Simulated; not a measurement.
An input (plane-wave PAW DFT at the r2SCAN level (500 eV), no SOC):

Input:
```yaml
crystal:
  lattice:
    - [0, 3.9920144006, 3.9920144006]
    - [3.9920144006, -3.9920144006, 3.9920144006]
    - [3.9920144006, 3.9920144006, 0]
  atoms:
    - { symbol: Al, position: [0.0018613563, 0.0030871197, 0.0000905684] }
    - { symbol: Al, position: [-0.0013366213, 0.0012639679, 0.5001549818] }
    - { symbol: Al, position: [0.1711135518, 0.3306583008, 0.1631274619] }
    - { symbol: Al, position: [0.1697161691, 0.3342465976, 0.6714854069] }
    - { symbol: Al, position: [0.333311879, 0.6640138883, 0.3338920127] }
    - { symbol: Al, position: [0.3364332442, 0.6695977037, 0.8359070696] }
    - { symbol: Al, position: [0.5022648215, 0.0014739966, -0.0041162355] }
    - { symbol: Al, position: [0.4979406153, -0.0014320396, 0.4952851356] }
    - { symbol: Al, position: [0.6626440881, 0.3327367216, 0.1723101135] }
    - { symbol: Al, position: [0.6677113361, 0.3313896356, 0.667066158] }
    - { symbol: Al, position: [0.8356829776, 0.6694140378, 0.3326698192] }
    - { symbol: Al, position: [0.8404032835, 0.6659367952, 0.8267263495] }
    - { symbol: Al, position: [0.0040306779, 0.2506733369, -0.0072563593] }
basis: { ecutwfc: 500, ecutrho_ratio: 4, xc_grid: 4, fft_grid_basis: typed }
kpoints: { mp_grid: { grid: [7, 5, 7] } }
hamiltonian:
  xc: r2scan
  dispersion: none
  pseudopotentials: { kind: paw }
scf: { occupations: { method: fermi_dirac, width: 0.05 }, convergence: { dr2_threshold: 0.0000000013 } }
relax: { f_tol: 0.02, max_steps: 45 }
output: { forces: true, stress: true }
checkpoint: { write: state.ck, write_every: 1000 }
```

### Question
Which symmetry and how many k-points will the program report, and about how many plane waves at Γ?

### Answer
Space group P1 (ITA 1) with 1 operations, k-points 123 of 245, and 4795 plane waves at Γ.

### Question
And the final pressure?

### Answer
18.40 GPa (compression positive). Only the atoms relax: the cell stays at the size of the perfect host, so the extra atom leaves it under compression.

In so small a cell the defect repeats every few ångströms: this is a dense periodic array of interstitials in pure Al, not a dilute defect. The cell was made from Al in the fcc (Cu type) structure (space group Fm-3m, No. 225) by this change: Al interstitial (started 1.73 Å from the nearest host atom). It relaxed into a split pair: two Al atoms 2.26 Å apart that share one lattice site. The defect cell is not spin-polarised.
